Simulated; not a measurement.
Take a 12-atom supercell of SnO₂ in the rutile structure (space group P4_2/mnm, No. 136; a = 4.760 Å, c = 3.201 Å) at its relaxed geometry as the base.

Computed with r2SCAN/PAW, no SOC.

Before the change:

The mean distance from the defect site to its nearest host atoms is 2.06 Å.

One thing is altered: a neutral Sb on a Sn site, atoms relaxed at fixed cell, starting from a slightly rattled geometry.

Task: Predict the new mean distance from the defect site to its nearest host atoms.

Result: The mean distance from the defect site to its nearest host atoms remains 2.06 Å.

Task: Predict the new largest displacement of a host atom from its site in the perfect cell.

Result: The largest displacement of a host atom from its site in the perfect cell is 0.01 Å.

Other magnetic orders, which the real material may have, were not ruled out. The cell is small, so the values are those of an ordered compound at a high defect concentration; dilute-limit values will differ. Seeded moments were not kept for Sb on a Sn site. The defect cell is spin-polarised and ends with 0.0 μB.
